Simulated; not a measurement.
# As under a change: As → Rh

The parent structure is As in the A7 type structure (space group R-3m, No. 166; a = 3.7611 Å, c = 10.7335 Å (hexagonal axes); layered).

It is then changed as follows: Rh takes the place of As on all its sites, then cell and atoms are relaxed.

Calculations: DFT with r2SCAN+rVV10, PAW potentials and a 500 eV plane-wave cutoff, without spin-orbit coupling. Γ-centred 18×18×18 mesh, Fermi–Dirac width 0.05 eV, for the changed cell.

```json
[
 {"quantity": "volume per atom", "base": "21.91 Å³", "changed": "15.68 Å³", "shift": "-6.23 Å³"},
 {"quantity": "band gap", "base": "zero", "changed": "zero", "shift": "–"}
]
```

Final structure:

```yaml
crystal:
  lattice:
    - [2.50308, 0.00000, 0.00000]
    - [0.00000, 2.50308, 0.00000]
    - [0.00000, 0.00000, 2.50308]
  atoms:
    - { symbol: Rh, position: [0.50000, 0.50000, 0.50000] }
```

No phonon test of stability was made. As relaxed here, Rh is a hypothetical phase, not in the database extracts checked. All final runs are without spin polarisation. Rh (to Pm-3m) changed shape or symmetry markedly on relaxing and may have left the parent's structure type. Rh has a high density of states at the Fermi level and may be magnetic at this level.
